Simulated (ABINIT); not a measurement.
A self-consistent single point of ZrO2 (Imm2, 3 atoms in the cell) with ABINIT.

Level of theory: PBE, norm-conserving pseudopotentials (PseudoDojo nc-sr-05 PBE standard) (plane waves; ABINIT).

The change in words: 1 x 1 x 1 supercell, one O atom moved by 0.02 angstrom along z. Reference geometry:
```yaml
crystal:
  lattice:
    - [0.00000, 2.55773, 2.55773]
    - [2.55773, 0.00000, 2.55773]
    - [2.55773, 2.55773, 0.00000]
  atoms:
    - { symbol: Zr, position: [0.00000, 0.00000, 0.00000] }
    - { symbol: O, position: [0.25000, 0.25000, 0.25000] }
    - { symbol: O, position: [0.75000, 0.75000, 0.75000] }
```

Reference input (self-consistent single point, DFT, PBE, plane waves, norm-conserving pseudopotentials (PseudoDojo nc-sr-05 PBE standard)): pseudos = [Zr.upf, O.upf]; ecut = 42 Ha; occopt = 3; tsmear = 0.01 eV; ngkpt = 5 5 5; nshiftk = 1; shiftk = 0 0 0; potentials = PseudoDojo nc-sr-05 PBE standard; nband = 17; kptopt = 1; nstep = 80; tolvrs = 1e-11. This run's input differs from it in these lines:

```diff
@@ -5,5 +5,5 @@
 rprim
-         0.0000000000    0.7071067812    0.7071067812
+        -0.0000000000    0.7071067812    0.7071067812
          0.7071067812    0.0000000000    0.7071067812
-         0.7071067812    0.7071067812    0.0000000000
+         0.7071067812    0.7071067812   -0.0000000000
 natom 3
@@ -15,3 +15,3 @@
          1.2788625000    1.2788625000    1.2788625000
-         3.8365875000    3.8365875000    3.8365875000
+         3.8365875000    3.8365875000    3.8565889095
       Angstrom
```

Log, with long lists cut:

```
--- !BeginCycle
solver: {iscf: 7, nstep: 80, nline: 4, wfoptalg: 0, }
tolerances: {tolvrs: 1.00E-11, }
...

     iter   Etot(hartree)      deltaE(h)  residm     vres2
 ETOT  1  -83.555480577072    -8.356E+01 1.335E-01 1.443E+03
 ETOT  2  -82.924509077033     6.310E-01 4.922E-02 3.889E+03
 ETOT  3  -83.891135589329    -9.666E-01 1.405E-02 8.364E+01
 ETOT  4  -83.901818842727    -1.068E-02 1.587E-03 2.979E+01
 ETOT  5  -83.905638353034    -3.820E-03 6.347E-03 4.038E+00
   [... 4 lines left out ...]
 ETOT 10  -83.906736809438    -4.120E-09 1.572E-04 1.784E-07
 ETOT 11  -83.906736809472    -3.388E-11 9.579E-05 2.932E-08
 ETOT 12  -83.906736809478    -5.798E-12 5.031E-05 3.739E-10
 ETOT 13  -83.906736809479    -1.364E-12 5.358E-05 6.051E-12
 At SCF step   13       vres2   =  6.05E-12 < tolvrs=  1.00E-11 =>converged.

 Cartesian components of stress tensor (hartree/bohr^3)
  sigma(1 1)=  1.14302421E-05  sigma(3 2)=  0.00000000E+00
  sigma(2 2)=  1.14302421E-05  sigma(3 1)=  0.00000000E+00
  sigma(3 3)=  1.02648129E-05  sigma(2 1)= -1.95702482E-05

 ----iterations are completed or convergence reached----

 reduced coordinates (array xred) for    3 atoms
       0.000000000000      0.000000000000      0.000000000000
       0.249999999997      0.249999999997      0.250000000003
       0.753909999990      0.753909999990      0.746090000010
 cartesian forces (eV/Angstrom) at end:
    1     -0.00000000000000     0.00000000000000     0.04122706364020
    2      0.00000000000000    -0.00000000000000     0.15696522174666
   [... lines left out ...]
 Fermi (or HOMO) energy (hartree) =   0.38601   Average Vxc (hartree)=  -0.43703
   [... lines left out ...]
total_energy        : -8.39067368094792E+01
total_energy_eV     : -2.28321842376273E+03
band_energy         : -5.69138270651073E+00
...

-Cartesian components of stress tensor (GPa)         [Pressure= -3.2486E-01 GPa]
- sigma(1 1)=  3.36289277E-01  sigma(3 2)=  0.00000000E+00
- sigma(2 2)=  3.36289277E-01  sigma(3 1)=  0.00000000E+00
- sigma(3 3)=  3.02001171E-01  sigma(2 1)= -5.75776482E-01

 Calculation completed.
```

The run converged in 13 iterations. Against the reference run the free energy stays essentially unchanged (within 1 meV/atom), the pressure hardly changes (-0.35 to -0.32 GPa), the largest force goes from 0.000 to 0.198 eV/Å and the gap on the mesh goes from 3.513 to 3.503 eV.

The starting cell has typed, rounded lattice constants, without a prior relaxation at this level. Its lattice was rescaled by up to half a per cent. For this run, on top of that: 1 x 1 x 1 supercell, one O atom moved by 0.02 angstrom along z.

Cost on one core of a shared machine: roughly 50 s.
